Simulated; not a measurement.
Start from HfO$_{2}$ in the fluorite structure (space group Fm-3m, No. 225; a = 5.044 Å). Axes: x, y, z lie along the cube axes.

Method: PBEsol (PAW, scalar-relativistic without spin-orbit coupling).

Modification: uniaxial strain ε_zz = −0.50 %, all other strain components held at zero, atoms relaxed at fixed cell.

Q: Predict the stress tensor and what it implies for the stiffness.

A: Stress of the strained cell less that of the base (GPa, compression positive):
```
   0.56    0.00    0.00
   0.00    0.56    0.00
   0.00    0.00    2.91
```

Then −Δσ_ii/ε with ε = -0.0050 gives relaxed-ion elastic constants: C33 ≈ 582 GPa, C13 ≈ 111 GPa and C23 ≈ 111 GPa.

No phonon test of stability was made. This is not the structure that HfO2 has at room temperature and ambient pressure.
